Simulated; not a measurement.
Worked example: self-consistent single point of SiF4 (I-43m, 5 atoms in the cell) in the unnamed code.

Computed with PBEsol, default PAW files made with PBE (plane waves; the unnamed code).

```yaml
crystal:
  lattice:
    - [-2.61171, 2.61171, 2.61171]
    - [2.61171, -2.61171, 2.61171]
    - [2.61171, 2.61171, -2.61171]
  atoms:
    - { symbol: Si, position: [0.00000, 0.00000, 0.00000] }
    - { symbol: F, position: [0.00000, 0.65750, 0.00000] }
    - { symbol: F, position: [0.34250, 0.34250, 0.34250] }
    - { symbol: F, position: [0.65750, 0.00000, 0.00000] }
    - { symbol: F, position: [0.00000, 0.00000, 0.65750] }
```

Reference input (self-consistent single point, DFT, HSE06, plane waves, default PAW files made with PBE): basis.ecutwfc = 420 eV; kpoints.mp_grid.grid = 6 6 6; hamiltonian.xc = hse06; hamiltonian.pseudopotentials = {kind: paw} (the program's default PAW files); scf.occupations.method = fixed. This run's input differs from it in these lines:

Unnamed-code input:
```diff
@@ -17,3 +17,3 @@
 hamiltonian:
-  xc: hse06
+  xc: pbesol
   pseudopotentials: { kind: paw }
```

The program printed (abridged):

```
SCF iter   1: F=—  HF=-3827.825304 eV  |F-HF|=—  |Δ(HF+E_count)|=         —  Δρ=1.23e-2  dr2=6.41e-2  ethr=1.77e-3  ⟨swp⟩=5.0  Hψ=1740  notcnv=0  defer=35
all-band conjugate gradients solve this SCF's bands
preconditioner: auto → none
SCF iter   2: F=—  HF=-3827.808582 eV  |F-HF|=—  |Δ(HF+E_count)|=   1.67e-2  Δρ=4.46e-3  dr2=7.75e-3  ethr=2.00e-4  ⟨swp⟩=2.2  Hψ=743  notcnv=0  defer=42
SCF iter   3: F=—  HF=-3827.806060 eV  |F-HF|=—  |Δ(HF+E_count)|=   2.52e-3  Δρ=4.33e-4  dr2=3.90e-5  ethr=2.42e-5  ⟨swp⟩=2.1  Hψ=552  notcnv=0  defer=42
SCF iter   4: F=—  HF=-3827.806176 eV  |F-HF|=—  |Δ(HF+E_count)|=   1.17e-4  Δρ=7.12e-5  dr2=2.92e-6  ethr=1.22e-7  ⟨swp⟩=2.0  Hψ=601  notcnv=0  defer=42
SCF iter   5: F=—  HF=-3827.806176 eV  |F-HF|=—  |Δ(HF+E_count)|=   5.50e-7  Δρ=2.74e-5  dr2=3.29e-7  ethr=9.13e-9  ⟨swp⟩=2.9  Hψ=503  notcnv=0  defer=42
SCF iter   6: F=-3827.806176 eV  HF=-3827.806176 eV  |F-HF|=3.88e-10  |Δ(HF+E_count)|=   2.36e-8  Δρ=2.28e-6  dr2=2.07e-9  ethr=3.13e-10  ⟨swp⟩=10.6  Hψ=1815  notcnv=0
SCF 1 converged in 6 iterations: F = -3827.806176 eV  dr2 = 2.07e-9
Free energy (F): -3827.806176 eV
Internal energy: -3827.806176 eV  (E = F + TS)
E sigma→0 (E₀):  -3827.806176 eV
Fermi energy:    -2.276903 eV
--- Forces (eV/Å), atoms counted from 1 ---
  atom   1  Si     0.00000000     0.00000000    -0.00000000
  atom   2  F     -0.46307455     0.46307455    -0.46307455
  atom   3  F      0.46307455     0.46307455     0.46307455
  atom   4  F      0.46307455    -0.46307455    -0.46307455
  atom   5  F     -0.46307455    -0.46307455     0.46307455
--- Stress (GPa, compression-positive) ---
        5.306684      -0.000000       0.000000
        0.000000       5.306684       0.000000
        0.000000       0.000000       5.306684
  P = ⅓ Tr σ = 5.3067 GPa (53.067 kbar)
  The stress holds the Pulay correction. Without it, at fixed plane waves, as pw.x and ABINIT print it: P = 4.5905 GPa
```

The run converged in 6 iterations. Against the reference run the pressure goes from 3.58 to 5.31 GPa, the largest force goes from 0.325 to 0.802 eV/Å and the gap on the mesh goes from 10.447 to 8.039 eV.

The starting cell comes from a database of computed structures (which also holds hypothetical and non-ambient phases and stackings), without a prior relaxation at this level. Its lattice was rescaled by a random factor within 2.5 % of one. With a pressure of about 5 GPa the cell is away from its equilibrium volume at this level. The unnamed code's pressure includes its estimate of the finite-basis (Pulay) stress. Without the estimate this run gives 4.59 GPa.
